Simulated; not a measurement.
The reference is Re in the hcp (Mg type) structure (space group P6_3/mmc, No. 194; a = 2.776 Å, c = 4.481 Å; relaxed with 0.1 eV smearing). Axes: x lies along a and z along c of the hexagonal cell.

Level of theory: PBE, without spin-orbit coupling.

One thing is altered: the cell is compressed by 2.00 % along x with no lateral relaxation, atoms relaxed at fixed cell.

Task: How does this affect the stress?

Result: The stress (xx, yy, zz, yz, xz, xy; compression positive) comes out as (13.2, 5.7, 4.5, 0.0, 0.0, 0.0) GPa.

Task: Predict the new energy relative to the base.

Result: The energy rises by 12 meV/atom.

The cells carry an imposed strain or load. No phonon test of stability was made. All final runs are without spin polarisation.
